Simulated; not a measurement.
Consider the formation energy of AlGa3N4 (P3m1) from the elements. Reaction: 3 Ga (Cmce) + Al (fcc) + 2 N2 (gas) → AlGa3N4 (P3m1). The sign is products less reactants. The value is per atom of the solid.

AlGa3N4 (P3m1), 8 atoms in the cell; this is a structure built by hand that this text hasn't matched to a measured one, k-point mesh 12×12×4 on the run's own vectors.
```yaml
crystal:
  lattice:
    - [3.19519, 0.00000, 0.00000]
    - [-1.59760, 2.76712, 0.00000]
    - [0.00000, 0.00000, 10.38716]
  atoms:
    - { symbol: Ga, position: [0.66667, 0.33333, 0.00247] }
    - { symbol: N, position: [0.66667, 0.33333, 0.19270] }
    - { symbol: Ga, position: [0.00000, 0.00000, 0.25546] }
    - { symbol: N, position: [0.00000, 0.00000, 0.44578] }
    - { symbol: Ga, position: [0.66667, 0.33333, 0.50890] }
    - { symbol: N, position: [0.66667, 0.33333, 0.69976] }
    - { symbol: Al, position: [0.00000, 0.00000, 0.75502] }
    - { symbol: N, position: [0.00000, 0.00000, 0.93861] }
```

Ga (Cmce), 4 atoms in the cell, k-point mesh 16×16×14 on the run's own vectors. Conventional cell: a = 4.591 Å, b = 7.735 Å, c = 4.577 Å, α = 90.00°, β = 90.00°, γ = 90.00°.

Al (fcc, Fm-3m), 1 atom in the cell, k-point mesh 26×26×26 on the run's own vectors. Conventional cell: a = b = c = 4.0416 Å, α = β = γ = 90.00°.

An isolated N2 molecule (singlet) in a box of 11 × 11 × 13 Å.

All numbers come from an electronic-structure code, plane waves with PAW, the program's default PAW set, cutoff 420 eV. The structures are at rest with PBE; other levels are single points on them. HSE06 runs on coarser k-point meshes, mended by the PBE difference between the two meshes. Some cells are metallic or hold partly filled levels, where a hybrid on a coarse mesh is less sure. Neutral cells; Fermi-Dirac smearing of at most 0.10 eV in the solids, energies taken to zero width. The lattices are those relaxed with PBE, so at other levels the solids can be strained, which adds to the spread. A dispersion term (D3(BJ), or D4 for r2SCAN) was computed beside these levels and is taken off wherever the name lacks it. No zero-point or thermal terms. The structures are the rest points that the relaxations reached, not proven lowest.

### Question
Estimate the value that PBE returns for this input.

### Answer
-0.67 eV/atom, for 3 Ga (Cmce) + Al (fcc) + 2 N2 (gas) → AlGa3N4 (P3m1).

### Question
What do the other levels give, and how wide is the spread?

### Answer
```tsv
Functional	value (eV/atom)	less PBE
HSE06	-0.79	-0.12
```

The levels shown span 0.12 eV/atom, from HSE06 (-0.79) to PBE (-0.67).
